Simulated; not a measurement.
A free linear chain of Cs atoms, stretched and compressed along its axis from its relaxed period of 9.939 Å, which holds two evenly spaced atoms, with atoms relaxed at each length.

Calculation: PBE (plane waves to 420 eV, PAW). Mesh 1×1×32. No spin polarisation, so a magnetic state wasn't tested. Isolated but for its images some 11 Å away. A hypothetical model. Symmetry and one short period hold its shape; lower forms weren't sought. Pairing along the axis, which can open a gap, is among the distortions not tried. Buckling under compression is shut out by symmetry and the short period. Energies are free energies at a Fermi–Dirac width of 0.02 eV, from the unstrained cell.

```json
[
 {"strain (%)": "-3.0", "energy (meV a period)": "(withheld)", "axial force (nN)": "(withheld)"},
 {"strain (%)": "-1.5", "energy (meV a period)": "+2", "axial force (nN)": "-0.03"},
 {"strain (%)": "0.0", "energy (meV a period)": "0", "axial force (nN)": "0.00"},
 {"strain (%)": "+1.5", "energy (meV a period)": "(withheld)", "axial force (nN)": "(withheld)"},
 {"strain (%)": "+3.0", "energy (meV a period)": "+5", "axial force (nN)": "+0.05"}
]
```

Problem. What belongs in the gaps?

Solution. 
- -3.0, energy (meV a period): +6
- -3.0, axial force (nN): -0.06
- +1.5, energy (meV a period): +1
- +1.5, axial force (nN): +0.03
